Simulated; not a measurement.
Alloy series in GaP

Start from GaP in the zinc blende structure (space group F-43m, No. 216; a = 5.438 Å).

The other end (x = 1) is GaAs in the zinc blende structure (space group F-43m, No. 216): 22.65 Å³/atom, gap 0.42 eV.

As replaces a fraction x of P; each row is one arrangement (x, atoms in the cell, starting space group or random), fully relaxed.

Method: PBEsol, no SOC.

| change | mixing energy | band gap | density |
|---|---|---|---|
| base | – | 1.45 eV | 4.16 g/cm³ |
| x(As) = 0.25, 8 atoms, Amm2 | +7 meV/atom | (withheld) | 4.48 g/cm³ |
| x(As) = 0.333, 6 atoms, I-4m2 | +7 meV/atom | (withheld) | 4.58 g/cm³ |
| x(As) = 0.333, 6 atoms, P3m1 | +9 meV/atom | (withheld) | 4.58 g/cm³ |

Q: Complete the table.

A: 
- x(As) = 0.25, 8 atoms, Amm2, band gap: 1.25 eV
- x(As) = 0.333, 6 atoms, I-4m2, band gap: 1.27 eV
- x(As) = 0.333, 6 atoms, P3m1, band gap: 1.18 eV

Each cell is one ordered arrangement of few atoms, which overstates ordering effects compared with a random alloy. No phonon test of stability was made.
